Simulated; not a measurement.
A structure of NiGe (0 1 0) on Si0.75Ge0.25, ordered (0 0 1) (film strained to the substrate, faces as cut) off equilibrium:

```
CELL_PARAMETERS angstrom
      5.53257     0.00000    -0.02961
      0.00000     5.53278    -0.09058
     -1.54098    -2.30987    26.19517
ATOMIC_POSITIONS crystal
  Ge 0.98206 0.98487 0.19102
  Si 0.47956 0.48267 0.18999
  Si 0.62442 0.20274 0.03494
  Si 0.19425 0.61547 0.02920
  Ge 0.43654 0.91769 0.08424
  Si 0.93588 0.43498 0.08497
  Si 0.20623 0.21315 0.13637
  Si 0.71297 0.70578 0.13834
  Ge 0.05599 0.08727 0.40186
  Si 0.55744 0.58496 0.40304
  Si 0.74935 0.26931 0.24348
  Si 0.25143 0.75389 0.24352
  Ge 0.52072 0.03523 0.29651
  Si 0.01994 0.53549 0.29646
  Si 0.28912 0.31941 0.34939
  Si 0.78723 0.80406 0.34959
  Si 0.82669 0.36724 0.45619
  Si 0.31997 0.85759 0.45453
  Ge 0.58974 0.12951 0.50834
  Si 0.09081 0.64341 0.50765
  Si 0.39561 0.45880 0.55808
  Si 0.82717 0.87763 0.56279
  Ni 0.19911 0.17001 0.69474
  Ni 0.21562 0.49610 0.63014
  Ni 0.68734 0.63375 0.61760
  Ni 0.69667 0.03710 0.69153
  Ge 0.01665 0.75960 0.69265
  Ge 0.36359 0.91967 0.62791
  Ge 0.88386 0.24198 0.62632
  Ge 0.53312 0.44695 0.69431
  Ni 0.25120 0.24308 0.83089
  Ni 0.24614 0.57338 0.76092
  Ni 0.74803 0.70974 0.76125
  Ni 0.75429 0.11045 0.83128
  Ge 0.07664 0.82795 0.82912
  Ge 0.42744 0.98713 0.76289
  Ge 0.92386 0.29314 0.76250
  Ge 0.57353 0.51791 0.82889
  Ni 0.32432 0.31006 0.97466
  Ni 0.30789 0.64145 0.89989
  Ni 0.80592 0.76976 0.89676
  Ni 0.78940 0.15939 0.96155
  Ge 0.12366 0.91244 0.96529
  Ge 0.47134 0.04849 0.89773
  Ge 0.99005 0.36268 0.89986
  Ge 0.64298 0.58767 0.96381
```

Computed with PBE (plane waves to 420 eV, PAW). No spin–orbit coupling; the runs are not spin-polarised. Its k-point mesh 5×5×1, Fermi–Dirac width 0.05 eV.

Question: What forces act on the atoms (eV/Å, in the order given), and what is the pressure?

Answer: 
```tsv
atom	Fx	Fy	Fz
Ge1	-0.058	0.010	0.059
Si2	-0.034	-0.075	-0.081
Si3	-0.382	-0.099	0.405
Si4	-0.158	-0.011	0.454
Ge5	0.147	-0.015	0.063
Si6	-0.104	0.185	-0.123
Si7	0.054	-0.101	0.106
Si8	0.049	0.126	0.186
Ge9	-0.030	0.014	-0.073
Si10	-0.028	0.021	0.025
Si11	0.028	-0.100	0.004
Si12	-0.045	0.102	-0.012
Ge13	-0.028	-0.058	-0.002
Si14	-0.018	0.035	0.007
Si15	-0.044	-0.079	-0.017
Si16	0.016	0.100	0.000
Si17	-0.037	-0.131	-0.068
Si18	-0.019	0.112	-0.196
Ge19	-0.144	-0.018	-0.102
Si20	0.037	0.206	0.101
Si21	0.423	-0.155	-0.406
Si22	0.214	-0.067	-0.402
Ni23	0.010	0.034	0.646
Ni24	-0.084	0.357	0.897
Ni25	-0.494	-0.173	0.574
Ni26	0.162	0.221	0.322
Ge27	0.037	0.045	-0.139
Ge28	-0.182	-0.009	-0.271
Ge29	0.304	-0.386	-0.253
Ge30	-0.028	0.114	-0.227
Ni31	0.063	-0.227	-0.194
Ni32	0.013	0.137	-0.038
Ni33	0.014	-0.233	0.152
Ni34	0.052	0.087	0.042
Ge35	0.061	-0.125	0.043
Ge36	-0.054	0.034	-0.146
Ge37	-0.014	-0.078	-0.049
Ge38	0.081	0.118	0.150
Ni39	0.513	-0.158	-0.525
Ni40	-0.147	0.184	-0.293
Ni41	-0.016	0.025	-0.566
Ni42	0.120	0.309	-0.968
Ge43	-0.321	-0.388	0.343
Ge44	-0.015	0.101	0.197
Ge45	-0.083	0.037	0.115
Ge46	0.169	-0.030	0.257
```

Pressure: 0.32 GPa.
